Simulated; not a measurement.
Base system: Ag in the fcc (Cu type) structure (space group Fm-3m, No. 225; relaxed with 0.1 eV smearing).

```xyz
1
Lattice="0.0000 2.0745 2.0745 2.0745 0.0000 2.0745 2.0745 2.0745 0.0000" Properties=species:S:1:pos:R:3 pbc="T T T"
Ag     0.0000     0.0000     0.0000
```

Cartesian axes are those of the cell as printed.

Method: DFT with PBE, PAW potentials and a 420 eV plane-wave cutoff, without spin-orbit coupling, earlier PAW set.

Base values:

The pressure comes out as 0.0 GPa and the shortest interatomic distance comes out as 2.934 Å.

One thing is altered: the cell is compressed by 0.41 % along y with no lateral relaxation, atoms relaxed at fixed cell.

What does the calculation give for the pressure after the change?

The pressure (mean of the normal stresses, compression positive) goes from zero to 0.4 GPa.

What does the calculation give for the shortest interatomic distance after the change?

The shortest interatomic distance falls by 0.006 Å (2.934 Å → 2.928 Å).

The cells carry an imposed strain or load. Stability against distortions was not tested.
